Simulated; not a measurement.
## RbVF3, magnetic orders

Take RbVF3 in the cubic perovskite structure (space group Pm-3m, No. 221; ferromagnetic) as the base.

```yaml
crystal:
  lattice:
    - [4.18733, 0.00000, 0.00000]
    - [0.00000, 4.18733, 0.00000]
    - [0.00000, 0.00000, 4.18733]
  atoms:
    - { symbol: Rb, position: [0.00000, 0.00000, 0.00000] }
    - { symbol: V, position: [0.50000, 0.50000, 0.50000] }
    - { symbol: F, position: [0.00000, 0.50000, 0.50000] }
    - { symbol: F, position: [0.50000, 0.00000, 0.50000] }
    - { symbol: F, position: [0.50000, 0.50000, 0.00000] }
```

Each order is relaxed in cell and atoms; arrows give the starting signs on the magnetic atoms.

The values are results of PBEsol+U (U_eff on d states: V 3.25 eV) (PAW; 420 eV plane waves; without spin-orbit coupling), not measurements.

Notes on the quantities. energy relative to the base: σ→0; the non-magnetic row to 0.01 eV only, as its k-mesh is 11×11×11 against the base's 8×8×8.

```tsv
case	energy relative to the base	shortest interatomic distance	band gap
base	0.00 eV/atom	209.4 pm	2.55 eV
non-magnetic	+0.72 eV/atom	205.1 pm	zero
↑↓ start, q = (1/2, 1/2, 1/2), 10 atoms	-6 meV/atom	209.1 pm	3.29 eV
↑↓ start, q = (0, 0, 1/2), 10 atoms	-2 meV/atom	209.0 pm	2.76 eV
↑↓ start, q = (0, 1/2, 1/2), 10 atoms	-4 meV/atom	209.0 pm	3.02 eV
```

Other magnetic orders, which the real material may have, were not ruled out. Whether these cells are dynamically stable was not tested. Where the two band edges lie in opposite spin channels, the gap is a spin-flip gap. Spin-polarised in the final run: base, ↑↓ start, q = (1/2, 1/2, 1/2), 10 atoms, ↑↓ start, q = (0, 0, 1/2), 10 atoms and ↑↓ start, q = (0, 1/2, 1/2), 10 atoms; the other runs are not. Many cubic perovskites are stable only at high temperature; tilts and polar distortions were not tested. The U values are a database's picks, fitted on other projectors than the ortho-atomic ones used here.
